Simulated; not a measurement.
# VN, response to strain

The parent structure is VN in the rock salt structure (space group Fm-3m, No. 225; relaxed with 0.1 eV smearing).

```
CELL_PARAMETERS angstrom
      0.00000     2.05904     2.05904
      2.05904     0.00000     2.05904
      2.05904     2.05904     0.00000
ATOMIC_POSITIONS crystal
  N  0.00000 0.00000 0.00000
  V  0.50000 0.50000 0.50000
```

Cartesian axes are those of the cell as printed.

Strains are applied to the cell and any free atomic positions relax; under biaxial strain the out-of-plane vector relaxes too; under stress the whole cell relaxes.

All numbers come from PBE/PAW, scalar-relativistic without spin-orbit coupling.

Notes on the quantities. energy relative to the base: free energy F; pressure: mean of the normal stresses, compression positive.

```csv
variant,energy relative to the base,volume per atom,pressure,space group
base,0 meV/atom,8.73 Å³,0.0 GPa,Fm-3m (No. 225)
"biaxial strain −1.44 %, plane normal [001], relaxed out of plane",+8.2 meV/atom,8.55 Å³,7.2 GPa,I4/mmm (No. 139)
"biaxial strain +0.52 %, plane normal [110], relaxed out of plane",+0.8 meV/atom,8.78 Å³,-1.9 GPa,Immm (No. 71)
"biaxial strain +2.27 %, plane normal [111], relaxed out of plane",+13 meV/atom,8.94 Å³,-7.1 GPa,R-3m (No. 166)
isotropic strain +2.08 %,+31 meV/atom,9.29 Å³,-16.9 GPa,Fm-3m (No. 225)
uniaxial strain ε_xx = +1.66 %,+4.3 meV/atom,8.87 Å³,-4.8 GPa,I4/mmm (No. 139)
uniaxial strain ε_xx = +3.99 %,+22 meV/atom,9.08 Å³,-10.3 GPa,I4/mmm (No. 139)
uniaxial strain ε_yy = −0.85 %,+1.2 meV/atom,8.66 Å³,2.8 GPa,I4/mmm (No. 139)
uniaxial strain ε_yy = +2.91 %,+12 meV/atom,8.98 Å³,-7.9 GPa,I4/mmm (No. 139)
"uniaxial stress, 1 GPa compression along x",0.0 meV/atom,8.72 Å³,–,I4/mmm (No. 139)
```

A biaxial case was relaxed in a doubled cell and then solved in the primitive one. Beyond what the load breaks, stability against distortions was not tested. Seeded moments were not kept for the base. The final runs are not spin-polarised.
